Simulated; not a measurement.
The starting structures come from a database of crystals and need not be the phases stable at ambient conditions.

By PBEsol, the system below comes out a metal.

Number of open channels of spin up (ferromagnetic state, 4.0 μB a cell, reached from a start with one Fe moment reversed) at the Fermi level over the two-dimensional zone of Fe₂Si (P-3m1, 6 atoms a cell, 10.6 Å³ an atom, -4 GPa at this level), current along the normal of (001), in fractions of the in-plane reciprocal vectors; no spin-orbit coupling.

Calculation: PBEsol (plane waves, PAW).

```
|555555559555555555555999995555|
|555555550055555555555555555555|
|555599559999559955555555555555|
|555595555555555595555955555559|
|555955995555559955955595555559|
|955555999555559995555599555559|
|550095559995559995559005595559|
|555095555999559995555905555555|
|555595555599505995555595555555|
|555955555555955955555555955555|
|555595999995599995599999595555|
|555595999999999099999999959555|
|555559599999559999559999959555|
|555555555555505999505555555555|
|555555559555559950599555559555|
|555555550955559995599955559055|
|595559550095559995559995559005|
|995555999009559995555999559009|
|595555559555955995555559955955|
|595555555955559555555555559555|
|555555555555555995599995599555|
|555555555555555555950005955555|
|555559999955555555555595555555|
|555555599555555555555599555555|
```
Scale: ten equal steps from 0 (start of '0') to 2 (end of '9'), in the order '0123456789'; x runs from -0.500 to 0.467, y from -0.500 (bottom) to 0.467 (top).

### Question
The cell's area is 13.17 Å². Estimate the mean number of channels and the conductance per area of one spin.

### Answer
Mean 1.21 channels, 4 % of the zone closed; G/A = 3.874 × 10⁻⁵ S × 1.21 / 13.17 Å² = 0.36 × 10¹⁵ S/m².
